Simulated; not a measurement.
Pd on wurtzite AlN(10-10)

The slab is wurtzite AlN(10-10), 3x2 cell, 3 double layers, lowest double layer fixed; cell 9.3 x 10.0 Å; about 6 Å thick over the host's atoms, 24 atoms held. The numbers are results of PBE-D3(BJ) (plane waves to 420 eV, PAW), not measurements. Sampling: 1x1x1 k points. The slab states were run without spin polarisation. Slab thickness, cell and mesh are as stated and are not converged limits. Each barrier is the saddle point's height over the relaxed start (climbing-image NEB, finished by a saddle search where needed); no vibrational corrections are included. The saddle order is not shown. The ends were relaxed from one prepared geometry each.

| step | adsorption (eV) | barrier (eV) | reaction energy (eV) | product desorption (eV) | outcome |
|---|---|---|---|---|---|
| Pd adatom hops from its lowest site to the site near off-top between AlN (first end geometry: Pd 2.38 Å from the Al atom it moves to) | - | 0.46 | 0.16 | - | single barrier |
| Pd adatom hops from its lowest site to the site near off-top between AlN (another end geometry, higher in energy: Pd 2.38 Å from an N atom and 2.53 Å from two Al atoms) | - | - | 0.31 | - | the path is no single step: it dips on the way, to +0.19 eV against the start (images of the band, not relaxed states; only the highest image climbs, so other tops are lower bounds), and its highest point lies 0.46 eV over the start, 0.46 eV over the lowest state before it and 0.27 eV over the lowest state after it; reaction energy between the relaxed ends +0.31 eV |
| Pd adatom hops by one surface period along a (3.1 Å) | - | - | 0.00 | - | the path's highest image lies 0.45 eV over the relaxed start; the next image, near the middle of the hop, is still at +0.41 eV (an image of the band, not a relaxed state), and the relaxed end, equivalent to the start, lies at 0.00 eV |
| Pd adatom hops by one surface period along b (5.0 Å) | - | - | 0.00 | - | the path is no single step: it dips on the way, to +0.18 eV against the start (images of the band, not relaxed states; only the highest image climbs, so other tops are lower bounds), and its highest point lies 0.76 eV over the start, 0.76 eV over the lowest state before it and 0.76 eV over the lowest state after it; reaction energy between the relaxed ends 0.00 eV (the top comes from a saddle search, the energies along the path from an unfinished band) |

Negative energies mean that energy is released. Adsorption energies are against the free molecule and the surface state that the step starts from.
